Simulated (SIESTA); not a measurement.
SIESTA run on Be₃N₂ (R3m, 5 atoms in the cell): relaxation of cell and atoms.

Method of the run: SIESTA 5.4.2 with LDA PW92, numerical atomic orbitals TZP, PseudoDojo LDA standard norm-conserving potentials (rewritten from UPF to PSML).

```yaml
crystal:
  lattice:
    - [1.41980, 0.81973, 4.86622]
    - [-1.41980, 0.81973, 4.86622]
    - [0.00000, -1.63945, 4.86622]
  atoms:
    - { symbol: Be, position: [0.85900, 0.85900, 0.85900] }
    - { symbol: Be, position: [0.31769, 0.31769, 0.31769] }
    - { symbol: Be, position: [0.08881, 0.08881, 0.08881] }
    - { symbol: N, position: [0.20416, 0.20416, 0.20416] }
    - { symbol: N, position: [0.70844, 0.70844, 0.70844] }
```

Reference input (self-consistent single point, DFT, LDA PW92, numerical atomic orbitals TZP, PseudoDojo LDA standard norm-conserving potentials (rewritten from UPF to PSML)): XC.functional = LDA; XC.authors = PW92; potentials = PseudoDojo LDA standard; PAO.BasisSize = TZP; PAO.EnergyShift = 0.01 Ry; MeshCutoff = 350 Ry; kgrid.MonkhorstPack = 9 9 9; OccupationFunction = FD; ElectronicTemperature = 10 K; PAO.Polarization.NonPerturbative = true; MaxSCFIterations = 150; SCF.Mixer.Method = Pulay. This run's input differs from it in these lines:

```diff
@@ -45,2 +45,7 @@
 Diag.ParallelOverK           true
+MD.TypeOfRun                 CG
+MD.Steps                     40
+MD.MaxForceTol               0.02 eV/Ang
+MD.VariableCell              true
+MD.MaxStressTol              0.05 GPa
 WriteForces                  true
```

Output, abridged:

```
        iscf     Eharris(eV)        E_KS(eV)     FreeEng(eV)     dDmax    Ef(eV) dHmax(eV)
   scf:    1    -1645.821835    -1695.827552    -1695.827552  1.494439-14.310506  7.067181
   scf:    2    -1697.892325    -1696.995915    -1696.995915  0.085275-14.104497  3.237831
   scf:    3    -1697.477360    -1697.335612    -1697.335612  0.054867-11.658502  1.065185
   scf:    4    -1697.355195    -1697.346982    -1697.346982  0.058799-13.727943  0.565018
   scf:    5    -1697.350696    -1697.349367    -1697.349367  0.038455-13.554782  0.208312
   [... 2 lines left out ...]
   scf:    8    -1697.350425    -1697.350425    -1697.350425  0.000558-13.451628  0.003712
   scf:    9    -1697.350427    -1697.350426    -1697.350426  0.000242-13.450804  0.000658
   scf:   10    -1697.350426    -1697.350426    -1697.350426  0.000090-13.450861  0.000148
   scf:   11    -1697.350426    -1697.350426    -1697.350426  0.000004-13.450872  0.000053
SCF Convergence by DM+H criterion
max |DM_out - DM_in|         :     0.0000039692
max |H_out - H_in|      (eV) :     0.0000529139
SCF cycle converged after 11 iterations

Using DM_out to compute the final energy and forces

siesta: E_KS(eV) =            -1697.3504

siesta: E_KS - E_eggbox =     -1697.3504

siesta: Atomic forces (eV/Ang):
     1    0.000000    0.000003    0.067727
     2   -0.000000   -0.000002   -0.161790
     3    0.000000    0.000001    0.165849
     4   -0.000000   -0.000002   -0.070484
     5    0.000000    0.000000   -0.003291
   Tot    0.000000    0.000000   -0.001989
   Max    0.165849
   Res    0.064935    sqrt( Sum f_i^2 / 3N )
   Max    0.165849    constrained

Stress tensor Voigt[x,y,z,yz,xz,xy] (kbar):       79.16       79.16       66.74        0.00        0.00        0.00
   [... lines left out ...]
siesta: Pressure (static):        -75.01889304  kBar
siesta: Pressure (total):        -75.01889304  kBar
No target stress found, assuming hydrostatic MD.TargetPressure.
Target stress (kBar)
outcell: Cell volume (Ang**3)        :     32.8614
        iscf     Eharris(eV)        E_KS(eV)     FreeEng(eV)     dDmax    Ef(eV) dHmax(eV)
siesta: Pressure (static):          0.18321754  kBar
siesta: Pressure (total):          0.18321754  kBar
outcell: Cell volume (Ang**3)        :     32.8614
siesta: FreeEng =     -1697.378333
   [... lines left out ...]
siesta:    -0.000166    0.000000   -0.000000
siesta:     0.000000   -0.000166    0.000000
siesta:    -0.000000    0.000000   -0.000011

siesta: Cell volume =         32.861378 Ang**3

siesta: Pressure (static):
siesta:                Solid            Molecule  Units
siesta:           0.00000125          0.00000250  Ry/Bohr**3
siesta:           0.00011436          0.00022975  eV/Ang**3
siesta:           0.18321754          0.36809980  kBar
```

The run converged. 

Summary of the result:
Free energy E − TS: -1697.3783 eV
Top of the valence band (on the code's own zero): -14.09 eV
Gap on the k-point mesh: 2.96 eV
Pressure: 0.02 GPa
Largest force (vector length): 0.005 eV/Å
Final cell: a = b = c = 5.0865 Å, α = β = γ = 32.01°
Final volume per atom: 6.57 Å³
Relaxation steps: 20

The starting cell comes from a database of computed structures (which also holds hypothetical and non-ambient phases and stackings), without a prior relaxation at this level. Values carry the incompleteness of an atom-centred basis.

Cost on one core of a shared machine: roughly 30 min.
